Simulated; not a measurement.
Band-edge transport in monolayers: compounds that share space group P-3m1 and stoichiometry, HSE06, rigid bands run with an electronic-structure code; geometry: cell and atoms relaxed with PBE.

```csv
Compound,cell volume per atom including vacuum (Å³; cell about 19 Å high),band gap,electron conductivity mass
monolayer SnSe2,82.5,1.41 eV,(withheld)
monolayer SnS2,74.9,2.38 eV,(withheld)
monolayer PtSe2,77.0,1.94 eV,0.31 mₑ
monolayer PtS2,69.3,2.58 eV,0.39 mₑ
monolayer TiS2,63.2,(withheld),0.48 mₑ
```

Some entries are withheld; supply them.


- monolayer SnSe2, electron conductivity mass: 0.32 mₑ
- monolayer SnS2, electron conductivity mass: 0.38 mₑ
- monolayer TiS2, band gap: 0.75 eV

Masses are for dilute carriers at 300 K, harmonic means over in-plane directions unless an axis is named. Spin-orbit coupling is left out.

Model free-standing layer, not matched to a measured one here: monolayer PtS2, monolayer PtSe2, monolayer SnSe2. The missing spin-orbit coupling matters most for monolayer PtS2, monolayer PtSe2.
